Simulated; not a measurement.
Amorphous hafnia (Hf27O54), 81 atoms at 8.31 g/cm³, one PBE-relaxed geometry, zone centre. Methods: PBE, scalar-relativistic without spin-orbit coupling; r2SCAN, scalar-relativistic without spin-orbit coupling; HSE06, scalar-relativistic without spin-orbit coupling. Plane waves to 420 eV (r2SCAN 500 eV); exact exchange is cut at the cell's faces. At PBE the levels at both edges of the gap are localised (band-tail or defect states), and the nearest spread-out levels lie 4.3 eV apart at the zone centre. All rungs ran without spin polarisation.

Preparation: random packing, a CHGNet melt and quench, and a DFT relaxation. O atoms were pushed apart under 1.9 Å during the dynamics, to hinder bonds among them. The hot cell started wider than the set density and was brought back towards it in steps. It is the lowest in DFT energy of 4 quenches. It is a model cell: composition and starting density were chosen by hand, and all elements were melted together. No dispersion term was used. Its density started from a set value of 8.29 and ended at 8.31 g/cm³. Cooling (nominally 240 K/ps over its main leg) ran many orders faster than in experiment, which tends to leave more defects and strain. One small periodic cell is one sample of the glass; other quenches scatter about these values. The volume was free in the relaxation, at fixed shape. Stress components on the final sampling reach 2.1 GPa.

The relaxation ran on the zone centre alone. At PBE the gap between localised states is 3.62 eV on a 2×2×2 Γ-centred mesh, and the spacing at the zone centre alone 3.66 eV.

What zone-centre spacing does r2SCAN give, roughly?

4.10 eV (+0.45 eV against PBE).

What zone-centre spacing does HSE06 give, roughly?

5.17 eV (+1.51 eV against PBE).

The highest filled and the lowest empty state spread over these numbers of atoms (participation numbers): PBE: 10.7 and 8.2; r2SCAN: 9.0 and 7.4; HSE06: 7.1 and 9.2.
